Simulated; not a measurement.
A stack in vacuum: Ir-slab (2×2) on ZrB2(0001), Zr-ended-slab (√3×√3), started at parallel, no shift (layers strained to one cell); the local minimum reached from a spacing of 2.8 Å, and another start can end elsewhere.

The numbers are results of PBE+D3(BJ) (plane waves to 420 eV, PAW), not measurements. Scalar-relativistic, without spin–orbit coupling. Its k-point mesh 7×7×1, Fermi–Dirac width 0.05 eV. A dipole correction is on.

Question: Predict its spacing and binding.

Answer: 
- gap between facing atomic planes = 2.33 Å
- step of the vacuum level across the stack (top less bottom) = +0.99 eV
- in-plane strain of Ir-slab against the same thin slab relaxed alone = +1.2 %
- interaction energy of the frozen layers = -406.7 meV/Å²
- interaction energy without the D3 term at this geometry = -313.7 meV/Å²
- work functions of the lower and upper faces = 4.49 and 5.48 eV
